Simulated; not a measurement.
Results of PBE-D4 (plane waves, PAW) for antifluorite Li2Te.

Settings: plane-wave cutoff 520 eV, 10×10×10 k mesh, Fermi–Dirac smearing 0.01 eV, scalar-relativistic PAW data made under PBE.

Equation-of-state points:

```csv
V (Å³/atom),E − E_lowest (meV/atom),P (GPa)
20.774,7.78,1.980
21.216,3.34,1.253
21.658,0.81,0.595
22.100,0.00,-0.001
22.542,0.76,-0.541
22.984,2.94,-1.031
23.426,6.41,-1.475
```

Q: Estimate the bulk modulus from the pressures at 21.658 and 22.542 Å³/atom, and compare it with a fit to all energies.

A: B = −V dP/dV. Between V = 21.658 and 22.542 Å³/atom, dP/dV = (-0.541 − (0.595))/(22.542 − 21.658) = -1.29 GPa per Å³/atom; at the midpoint 22.100 Å³/atom this gives B ≈ 28.4 GPa. The third-order Birch–Murnaghan fit gives V0 = 22.099 Å³/atom, B0 = 28.4 GPa, B′ = 3.9, which lies within 1 % of that estimate.

Measured, for comparison: equilibrium volume per atom 23.06 Å³/atom (temperature not stated, no zero-point or thermal correction; as tabulated in Syrotyuk et al. (2015), arXiv:1510.06546). Computed (rounded) less measured: equilibrium volume per atom -4.2 %.

Spin–orbit coupling is not included.

Computed values are for the static lattice.
